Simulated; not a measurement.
A calculation on GeTe (Fm-3m, No. 225, 2 atoms in the cell; start COD 1539475) returned lattice constant a 6.013 Å, cohesive energy 3.15 eV/atom.

Question: Which level of theory produced these numbers?
A. PBE-D3(BJ)
B. r²SCAN+rVV10
C. PBE
D. LDA

Answer: C, PBE

The others give: LDA 5.862 Å, 4.02 eV/atom; PBE-D3(BJ) 5.923 Å, 3.53 eV/atom; r²SCAN+rVV10 5.942 Å, 3.30 eV/atom.

Unless a cell is named, each level is at its own relaxed cell (LDA 25.18, PBE 27.18, PBE-D3(BJ) 25.97, r²SCAN+rVV10 26.22 Å³/atom).

Caveats: a distance lies near a switch of the dispersion term, which can move the cell (PBE-D3(BJ)); the relaxation could not lower the start's symmetry, so the cell can be a saddle point above a distorted one (LDA, PBE-D3(BJ), r²SCAN+rVV10, PBE). The program's density-functional and Hartree–Fock values are scalar-relativistic unless marked +SOC, with PAW data made under PBE.
